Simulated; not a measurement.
Subject: the formation energy of C3N4 (I-42m) from the elements. Reaction: 3 C (graphite) + 2 N2 (gas) → C3N4 (I-42m). The sign is products less reactants. The value is per atom of the solid.

C3N4 (I-42m), 7 atoms in the cell; this is a structure built by hand that this text hasn't matched to a measured one, k-point mesh 12×12×12 on the run's own vectors.
```
CELL_PARAMETERS angstrom
      3.46500     0.00000     0.00000
      0.00000     3.46500     0.00000
     -1.73250    -1.73250     3.44998
ATOMIC_POSITIONS crystal
  C  0.00000 0.00000 0.00000
  C  0.25000 0.75000 0.50000
  C  0.75000 0.25000 0.50000
  N  0.89497 0.89497 0.25803
  N  0.63694 0.10503 0.74197
  N  0.10503 0.63694 0.74197
  N  0.36306 0.36306 0.25803
```

C (graphite, P6₃/mmc), 4 atoms in the cell, k-point mesh 18×18×6 on the run's own vectors. Conventional cell: a = 2.465 Å, b = 2.465 Å, c = 6.742 Å, α = 90.00°, β = 90.00°, γ = 120.00°.

An isolated N2 molecule (singlet) in a box of 11 × 11 × 13 Å.

Plane-wave PAW calculations with the program, its default PAW set, cutoff 420 eV, 500 eV for r2SCAN. The structures are at rest with PBE+D3(BJ); other levels are single points on them. HSE06 runs on coarser k-point meshes, mended by the PBE difference between the two meshes. Some cells are metallic or hold partly filled levels, where a hybrid on a coarse mesh is less sure. Neutral cells; Fermi-Dirac smearing of at most 0.05 eV in the solids, energies taken to zero width. The lattices are those relaxed with PBE+D3(BJ), so at other levels the solids can be strained, which adds to the spread. A dispersion term (D3(BJ), or D4 for r2SCAN) was computed beside these levels and is taken off wherever the name lacks it. Static lattices, no vibrational contributions. No structure search was made; lower ones may exist.

Question: What value does PBE+D3(BJ) give?

Answer: 0.52 eV/atom, for 3 C (graphite) + 2 N2 (gas) → C3N4 (I-42m).

Question: What do the other levels give, and how wide is the spread?

Answer: 
```tsv
Method	value (eV/atom)	less PBE+D3(BJ)
r2SCAN	0.56	0.04
r2SCAN+D4	0.51	-0.01
HSE06	0.56	0.04
```

The levels span 0.05 eV/atom, from r2SCAN+D4 (0.51) to r2SCAN (0.56).
